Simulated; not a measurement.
Take ZnSe in the zinc blende structure (space group F-43m, No. 216) as the base.

```yaml
crystal:
  lattice:
    - [0.00000, 2.86650, 2.86650]
    - [2.86650, 0.00000, 2.86650]
    - [2.86650, 2.86650, 0.00000]
  atoms:
    - { symbol: Se, position: [0.75000, 0.75000, 0.75000] }
    - { symbol: Zn, position: [0.00000, 0.00000, 0.00000] }
```

The values are results of DFT with PBE, PAW potentials and a 420 eV plane-wave cutoff, without spin-orbit coupling, not measurements.

Carriers are added at fixed cell with a uniform background; the Fermi–Dirac width is that of 300 K.

One change was made to it. Results:

| quantity | base | after |
|---|---|---|
| Fermi level relative to the doped band's edge (positive inside the band; to 0.05 eV) | – | +0.65 eV |
| gap between the host's bands | 1.15 eV | 1.42 eV |
| gap character | direct at Γ | direct at Γ |

Which of these changes matches the shifts?
A. holes 1.0×10^21 cm⁻³
B. holes 5.0×10^21 cm⁻³
C. electrons 5.0×10^21 cm⁻³
D. electrons 1.0×10^22 cm⁻³
E. holes 1.0×10^22 cm⁻³

E, holes 1.0×10^22 cm⁻³. For comparison, the gap between the host's bands in the other runs: holes 1.0×10^21 cm⁻³ gives 1.18 eV; holes 5.0×10^21 cm⁻³ gives 1.29 eV; electrons 5.0×10^21 cm⁻³ gives 1.07 eV; electrons 1.0×10^22 cm⁻³ gives 1.00 eV.

Charged cell with a jellium background: band edges are those of the host's band count, energies are not comparable with the neutral cell, and many-body gap narrowing is missing. Relaxations started from symmetric cells, and stability against distortions was not tested.
